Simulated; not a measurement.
## How the lattice parameter c of SnSe₂ (model structure, started from the 3R-MoS2 type, R3m, No. 160, 3 atoms in the cell) moves with the method

No measured value is used here.

```tsv
level (code)	value (Å)
PBE	17.443
PBEsol	16.992
PBE-D3(BJ)	?
r²SCAN	18.921
```

**Question.** Some entries are withheld; supply them.

**Answer.** 
- PBE-D3(BJ), value (Å): 17.106

The program's density-functional and Hartree–Fock values are scalar-relativistic unless marked +SOC, with PAW data made under PBE.

A model structure was made by putting elements into a prototype or built by hand; it is no filed structure, need not be a known phase, and can be a saddle point held by its symmetry.
